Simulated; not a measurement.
Consider TiN in the rock salt structure (space group Fm-3m, No. 225; a = 4.2474 Å; relaxed with 0.1 eV smearing). Axes: x, y, z lie along the cube axes.

All numbers come from PBE, no spin-orbit coupling, earlier PAW set.

Strains are applied to the cell and any free atomic positions relax; under biaxial strain the out-of-plane vector relaxes too.

One change was made to it. Results:

| quantity | base | after |
|---|---|---|
| energy relative to the base (free energy F) | 0 meV/atom | +6.3 meV/atom |
| shortest interatomic distance | 2.124 Å | 2.124 Å |

**Question.** Which change produced these results?
A. isotropic strain −4.26 %
B. isotropic strain −1.15 %
C. tensor shear ε_xy = +1.78 %
D. strain tensor (xx, yy, zz, yz, xz, xy) = (+1.42, −1.36, −1.87, −0.62, +0.79, −1.18) %
E. biaxial strain −0.85 %, plane normal [001], relaxed out of plane

**Answer.** C, tensor shear ε_xy = +1.78 %. For comparison, the energy relative to the base in the other runs: isotropic strain −1.15 % gives +10 meV/atom; isotropic strain −4.26 % gives +155 meV/atom; strain tensor (xx, yy, zz, yz, xz, xy) = (+1.42, −1.36, −1.87, −0.62, +0.79, −1.18) % gives +16 meV/atom; biaxial strain −0.85 %, plane normal [001], relaxed out of plane gives +2.9 meV/atom.

Stability against distortions was not tested. All final runs are without spin polarisation. An odd electron count without spin: TiN.
